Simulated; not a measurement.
Perfect supercell of BN (P6_3mc). Method: PBE, PAW (plane waves to 420 eV).

Input:

Input:
```yaml
crystal:
  lattice:
    - [2.55458154, 0.0, 0.0]
    - [-1.27729077, 2.21233251, 0.0]
    - [0.0, 0.0, 4.22452359]
  atoms:
    - { symbol: B, position: [0.3333333, 0.6666667, 0.4998036] }
    - { symbol: B, position: [0.6666667, 0.3333333, 0.9998036] }
    - { symbol: N, position: [0.3333333, 0.6666667, 0.1251964] }
    - { symbol: N, position: [0.6666667, 0.3333333, 0.6251964] }
  supercell: [4, 4, 2]
basis:
  ecutwfc: 420
  ecutrho_ratio: 4
  xc_grid: 2
kpoints:
  mp_grid: { grid: [2, 2, 2] }
hamiltonian:
  xc: pbe
  dispersion: none
  pseudopotentials: { kind: paw }
scf:
  n_extra_bands: 20
  occupations: { method: fermi_dirac, width: 0.01 }
checkpoint:
  read: host.run
  write: host.mesh.run
  write_every: 1000
  write_wavefunctions: false
output:
  forces: true
  eigenvalues: true
  eigenstates:
    kpoints:
      - [0.0, 0.0, 0.0]
    e_range: [-6.2, 6.2]
    localisation: true
```

Output (later SCF tables left out, long numbers rounded):

```
WARN dft: RAYON_NUM_THREADS=4 ignored (pool sized by the plan → 4); use --threads N
Pseudopotentials: kind: paw
Pseudopotential: B, paw, valence charge 3
Pseudopotential: N, paw, valence charge 5
Functional definition: PBE
Crystal: 128 atoms, lattice volume = 764.008 Å³
Basis set: ecut = 420 eV, 14909 PW (Γ), exchange–correlation on 144×144×120 points (8 copies of the dense FFT grid, shifted against one another)
Bands: 276, of which v1, the nominal top of the filled ones, is band 256 counted from 1 (255 counted from 0)
Symmetry: 384 space group operations
Space group: P63mc (ITA 186), of the structure as read, at distance tolerance 9.1e-5 Å
k-points: 4 of 8
Initial density: read from a saved state, or passed on in memory by an earlier SCF of this step, an earlier step, the calling program or the single point that …
Stability of the state it starts from, as read at its close in the unpolarized treatment …
Initial wavefunctions: pseudopotential atomic-orbital guess
Eigensolver: davidson
Functional: x = pbe(κ = 0.804, μ = 0.219515), c = pbe(β = 0.066725)
iter 1 solved again at ethr=1.01e-8 eV; its pass at ethr=3.10e-3 eV (dr2=5.19e-5 eV) is discarded
SCF iter   1: F=—  HF=-34703.448307 eV  |F-HF|=—  |Δ(HF+E_count)|=         —  Δρ=6.49e-7  dr2=1.85e-9  ethr=1.01e-8  ⟨swp⟩=4.8  Hψ=8908  notcnv=0
all-band conjugate gradients solve this SCF's bands
preconditioner: auto → Resta (q_TF=auto, 2.552 Å⁻¹)
SCF iter   2: F=-34703.448307 eV  HF=-34703.448307 eV  |F-HF|=8.08e-10  |Δ(HF+E_count)|=   2.40e-8  Δρ=4.54e-7  dr2=1.02e-9  ethr=1.00e-12  ⟨swp⟩=6.5  Hψ=4361  notcnv=0
SCF 1 converged in 2 iterations: F = -34703.448307 eV  dr2 = 1.02e-9
NSCF: frozen V_eff on 1 k-points
SCF converged after 2 iterations
Stability not checked: this state was not tested for a lower state beside it, because too few of the mixer's solves of this state at the end of the SCF gave a …
Free energy (F): -34703.448307 eV
Harris-Foulkes:  -34703.448307 eV  (|F-HF|=8.08e-10)
Internal energy: -34703.448307 eV  (E = F + TS)
E sigma→0 (E₀):  -34703.448307 eV
Fermi energy:    13.928893 eV
--- Per-component energies (eV) ---
  E_band       = 1633.446059
  E_kinetic    = 11844.775694
  E_local      = -11346.004592  (includes V_loc(G=0)·N_el)
  E_nonlocal   = 3617.354964
  E_hartree    = 3189.008202
  E_xc         = -5972.631226
  E_vxc        = -7428.376925  (∫ρ·V_xc dr)
  E_paw        = -13209.194542  (= ΣΔE_a)
  E_vpaw       = -1432.326473  (= ΣTr[D̂ρ^β])
  E_aug_tail   = 0.006501  (compensation charges beyond the density's cutoff)
  E_ewald      = -22826.763308
  E_smearing   = -0.000000  (= −TS)
  E_closure    = 0.000000  (closes the sum)
  Σ components = -34703.448307   (vs F -34703.448307, Δ=0.00e0)
  [band-id]    e_kinetic+e_local+e_nonlocal+2·e_hartree+e_vxc+e_vpaw+e_augmentation_tail = 1633.445573   (vs E_band 1633.446059, Δ=-4.86e-4)
--- Forces (eV/Å), atoms counted from 1 ---
  atom   1  B      0.00000000    -0.00000000     0.00230310
  atom   2  B      0.00000000     0.00000000     0.00230310
  atom   3  N     -0.00000000    -0.00000000    -0.00230212
  atom   4  N     -0.00000000     0.00000000    -0.00230212
  atom   5  B     -0.00000000    -0.00000000     0.00230310
  atom   6  B      0.00000000     0.00000000     0.00230310
  atom   7  N      0.00000000    -0.00000000    -0.00230212
  atom   8  N     -0.00000000     0.00000000    -0.00230212
  atom   9  B      0.00000000    -0.00000000     0.00230310
  atom  10  B      0.00000000     0.00000000     0.00230310
  atom  11  N      0.00000000    -0.00000000    -0.00230212
  atom  12  N     -0.00000000     0.00000000    -0.00230212
  atom  13  B      0.00000000    -0.00000000     0.00230310
  atom  14  B      0.00000000     0.00000000     0.00230310
  atom  15  N      0.00000000     0.00000000    -0.00230212
  atom  16  N      0.00000000     0.00000000    -0.00230212
  atom  17  B     -0.00000000    -0.00000000     0.00230310
  atom  18  B      0.00000000     0.00000000     0.00230310
  atom  19  N      0.00000000    -0.00000000    -0.00230212
  atom  20  N     -0.00000000     0.00000000    -0.00230212
  atom  21  B      0.00000000    -0.00000000     0.00230310
  atom  22  B      0.00000000     0.00000000     0.00230310
  atom  23  N      0.00000000    -0.00000000    -0.00230212
  atom  24  N     -0.00000000     0.00000000    -0.00230212
  atom  25  B     -0.00000000    -0.00000000     0.00230310
  atom  26  B      0.00000000    -0.00000000     0.00230310
  atom  27  N      0.00000000    -0.00000000    -0.00230212
  atom  28  N     -0.00000000     0.00000000    -0.00230212
  atom  29  B      0.00000000    -0.00000000     0.00230310
  atom  30  B     -0.00000000     0.00000000     0.00230310
  atom  31  N     -0.00000000    -0.00000000    -0.00230212
  atom  32  N     -0.00000000     0.00000000    -0.00230212
  atom  33  B      0.00000000    -0.00000000     0.00230310
  atom  34  B     -0.00000000    -0.00000000     0.00230310
  atom  35  N     -0.00000000    -0.00000000    -0.00230212
  atom  36  N      0.00000000     0.00000000    -0.00230212
  atom  37  B     -0.00000000    -0.00000000     0.00230310
  atom  38  B      0.00000000    -0.00000000     0.00230310
  atom  39  N     -0.00000000    -0.00000000    -0.00230212
  atom  40  N      0.00000000     0.00000000    -0.00230212
  atom  41  B      0.00000000    -0.00000000     0.00230310
  atom  42  B      0.00000000    -0.00000000     0.00230310
  atom  43  N     -0.00000000    -0.00000000    -0.00230212
  atom  44  N     -0.00000000     0.00000000    -0.00230212
  atom  45  B      0.00000000    -0.00000000     0.00230310
  atom  46  B      0.00000000    -0.00000000     0.00230310
  atom  47  N     -0.00000000    -0.00000000    -0.00230212
  atom  48  N     -0.00000000     0.00000000    -0.00230212
  atom  49  B      0.00000000    -0.00000000     0.00230310
  atom  50  B     -0.00000000     0.00000000     0.00230310
  atom  51  N     -0.00000000    -0.00000000    -0.00230212
  atom  52  N      0.00000000     0.00000000    -0.00230212
  atom  53  B      0.00000000    -0.00000000     0.00230310
  atom  54  B      0.00000000     0.00000000     0.00230310
  atom  55  N      0.00000000    -0.00000000    -0.00230212
  atom  56  N      0.00000000    -0.00000000    -0.00230212
  atom  57  B     -0.00000000    -0.00000000     0.00230310
  atom  58  B     -0.00000000     0.00000000     0.00230310
  atom  59  N     -0.00000000     0.00000000    -0.00230212
  atom  60  N      0.00000000     0.00000000    -0.00230212
  atom  61  B      0.00000000    -0.00000000     0.00230310
  atom  62  B      0.00000000     0.00000000     0.00230310
  atom  63  N     -0.00000000    -0.00000000    -0.00230212
  atom  64  N      0.00000000     0.00000000    -0.00230212
  atom  65  B     -0.00000000     0.00000000     0.00230310
  atom  66  B     -0.00000000     0.00000000     0.00230310
  atom  67  N     -0.00000000    -0.00000000    -0.00230212
  atom  68  N      0.00000000    -0.00000000    -0.00230212
  atom  69  B      0.00000000     0.00000000     0.00230310
  atom  70  B      0.00000000    -0.00000000     0.00230310
  atom  71  N     -0.00000000    -0.00000000    -0.00230212
  atom  72  N      0.00000000    -0.00000000    -0.00230212
  atom  73  B     -0.00000000     0.00000000     0.00230310
  atom  74  B     -0.00000000     0.00000000     0.00230310
  atom  75  N      0.00000000    -0.00000000    -0.00230212
  atom  76  N     -0.00000000     0.00000000    -0.00230212
  atom  77  B     -0.00000000     0.00000000     0.00230310
  atom  78  B     -0.00000000     0.00000000     0.00230310
  atom  79  N     -0.00000000    -0.00000000    -0.00230212
  atom  80  N     -0.00000000     0.00000000    -0.00230212
  atom  81  B     -0.00000000     0.00000000     0.00230310
  atom  82  B     -0.00000000     0.00000000     0.00230310
  atom  83  N     -0.00000000    -0.00000000    -0.00230212
  atom  84  N      0.00000000     0.00000000    -0.00230212
  atom  85  B     -0.00000000     0.00000000     0.00230310
  atom  86  B     -0.00000000     0.00000000     0.00230310
  atom  87  N     -0.00000000    -0.00000000    -0.00230212
  atom  88  N      0.00000000     0.00000000    -0.00230212
  atom  89  B      0.00000000    -0.00000000     0.00230310
  atom  90  B      0.00000000     0.00000000     0.00230310
  atom  91  N     -0.00000000    -0.00000000    -0.00230212
  atom  92  N      0.00000000     0.00000000    -0.00230212
  atom  93  B     -0.00000000     0.00000000     0.00230310
  atom  94  B      0.00000000     0.00000000     0.00230310
  atom  95  N     -0.00000000    -0.00000000    -0.00230212
  atom  96  N      0.00000000     0.00000000    -0.00230212
  atom  97  B     -0.00000000    -0.00000000     0.00230310
  atom  98  B      0.00000000     0.00000000     0.00230310
  atom  99  N      0.00000000    -0.00000000    -0.00230212
  atom 100  N      0.00000000    -0.00000000    -0.00230212
  atom 101  B      0.00000000    -0.00000000     0.00230310
  atom 102  B     -0.00000000     0.00000000     0.00230310
  atom 103  N      0.00000000    -0.00000000    -0.00230212
  atom 104  N      0.00000000     0.00000000    -0.00230212
  atom 105  B     -0.00000000    -0.00000000     0.00230310
  atom 106  B     -0.00000000     0.00000000     0.00230310
  atom 107  N      0.00000000    -0.00000000    -0.00230212
  atom 108  N     -0.00000000     0.00000000    -0.00230212
  atom 109  B      0.00000000    -0.00000000     0.00230310
  atom 110  B     -0.00000000     0.00000000     0.00230310
  atom 111  N      0.00000000    -0.00000000    -0.00230212
  atom 112  N     -0.00000000     0.00000000    -0.00230212
  atom 113  B     -0.00000000    -0.00000000     0.00230310
  atom 114  B     -0.00000000     0.00000000     0.00230310
  atom 115  N      0.00000000    -0.00000000    -0.00230212
  atom 116  N     -0.00000000     0.00000000    -0.00230212
  atom 117  B      0.00000000    -0.00000000     0.00230310
  atom 118  B      0.00000000     0.00000000     0.00230310
  atom 119  N      0.00000000    -0.00000000    -0.00230212
  atom 120  N     -0.00000000     0.00000000    -0.00230212
  atom 121  B     -0.00000000    -0.00000000     0.00230310
  atom 122  B     -0.00000000     0.00000000     0.00230310
  atom 123  N      0.00000000    -0.00000000    -0.00230212
  atom 124  N      0.00000000     0.00000000    -0.00230212
  atom 125  B     -0.00000000    -0.00000000     0.00230310
  atom 126  B      0.00000000     0.00000000     0.00230310
  atom 127  N      0.00000000    -0.00000000    -0.00230212
  atom 128  N      0.00000000     0.00000000    -0.00230212
  max |Σ_I F_I| component: 6.24e-5 eV/Å
--- Band table (eV) ---
  k-point 0: bands = [bands 245 to 266 of 276] ["10.0007", "10.0007", "10.0007", "10.0318", "10.0318", "10.0318", "10.0318", "10.0318", "10.0318", "10.9043", "11.1649", "11.1649", "17.4734", "17.4734", "17.4734", "17.4734", "17.4734", "17.4734", "17.7314", "17.7314", "17.7314", "17.7314"]
  k-point 1: bands = [bands 245 to 266 of 276] ["9.5322", "9.5322", "9.5322", "9.5322", "9.5322", "9.5322", "9.5322", "9.5322", "10.7919", "10.7919", "10.7919", "10.7919", "17.9741", "17.9741", "17.9741", "17.9741", "17.9741", "17.9741", "17.9896", "17.9896", "17.9896", "17.9896"]
  k-point 2: bands = [bands 245 to 266 of 276] ["9.5067", "9.5067", "9.9017", "9.9017", "9.9403", "9.9403", "9.9616", "9.9616", "10.5717", "10.5717", "10.8220", "10.8220", "16.7039", "16.7039", "17.9927", "17.9927", "18.0952", "18.0952", "18.0952", "18.0952", "18.2242", "18.2242"]
  k-point 3: bands = [bands 245 to 266 of 276] ["9.3960", "9.3960", "9.3960", "9.3960", "9.8164", "9.8164", "9.8164", "9.8164", "10.3931", "10.3931", "10.3931", "10.3931", "17.8098", "17.8098", "17.8098", "17.8098", "18.0991", "18.0991", "18.0991", "18.0991", "18.3712", "18.3712"]
```
